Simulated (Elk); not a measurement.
## Short convergence ladders for InSb (R3m, 2 atoms in the cell)

```
InSb
1.0
    0.00000     3.23028     3.23028
    3.23028     0.00000     3.23028
    3.23028     3.23028     0.00000
In Sb
1 1
Direct
  0.00447   0.00447   0.00447
  0.25000   0.25000   0.25000
```

Base method: LDA (PW92), all-electron FP-LAPW, Elk's shipped species files, APW+lo basis with extra local orbitals (Elk 10.2.4).

Base settings: xctype = 3; rgkmax = 7.5; stype = 3; swidth = 0.000367493 Ha; ngridk = 3 3 3; gmaxvr = 14 1/bohr; nxlo = 2; lorbcnd = true; rmtscf = 0.94; lmaxi = 2.

**The basis cutoff**

The second cell is the first with its lattice scaled by 0.98.

The mesh stays at the base's, so the ladder's end is converged at best in this setting alone.

Only quantities that move along the ladder and can be compared are tabulated.

| rgkmax | free energy less the last step's (meV/atom) | energy of the compressed cell less the first (meV/atom) |
|---|---|---|
| 4.44 | 6421.43 | -206.11 |
| 5.03 | 3766.38 | 72.84 |
| 5.56 | 2244.83 | 3.02 |
| 6.27 | 992.55 | 25.53 |
| 7.12 | 345.00 | 5.35 |
| 7.5 | 205.76 | 27.65 |
| 8.22 | 70.70 | 36.98 |
| 9.92 | 0.00 | 38.81 |

Coarsest rgkmax that holds the energy of the compressed cell less the first within 2 meV/atom: not settled: the last two steps still differ by 1.8 meV/atom, over half the tolerance, so the ladder does not show it.

Coarsest rgkmax that holds the free energy within 5 meV/atom: not settled: the last two steps still differ by 71 meV/atom, over half the tolerance, so the ladder does not show it.

**The setting gmaxvr**

The mesh stays at the base's, so the ladder's end is converged at best in this setting alone.

Only quantities that move along the ladder and can be compared are tabulated.

| gmaxvr | free energy less the last step's (meV/atom) |
|---|---|
| 8 1/bohr | -0.76 |
| 10 1/bohr | -0.82 |
| 12 1/bohr | -0.70 |
| 14 1/bohr | -0.45 |
| 16 1/bohr | -0.36 |
| 24 1/bohr | 0.00 |

Coarsest gmaxvr that holds the free energy within 0.5 meV/atom: not settled: the last two steps still differ by 0.36 meV/atom, over half the tolerance, so the ladder does not show it.

**The setting lmaxo**

The mesh stays at the base's, so the ladder's end is converged at best in this setting alone.

Only quantities that move along the ladder and can be compared are tabulated.

| lmaxo | free energy less the last step's (meV/atom) |
|---|---|
| 3 | 8.42 |
| 4 | 1.30 |
| 5 | 0.19 |
| 7 | -0.25 |
| 8 | 0.00 |

Coarsest lmaxo that holds the free energy within 1 meV/atom of the last step, with all finer ones: 5; the step before is off by 1.3 meV/atom.

On the base run: the starting cell has typed, rounded lattice constants, without a prior relaxation at this level. Its lattice was rescaled by up to half a per cent. One atom was moved a little off its site on purpose. Values depend on the basis (sphere radii, cutoffs, local orbitals), which need not be converged. The run gives no clean gap (levels at the Fermi energy touch, overlap or are partly filled at this smearing), which alone does not show that the compound is a metal. Without a gap this mesh is coarse (it stands for a supercell whose shortest vector is 14 Å).
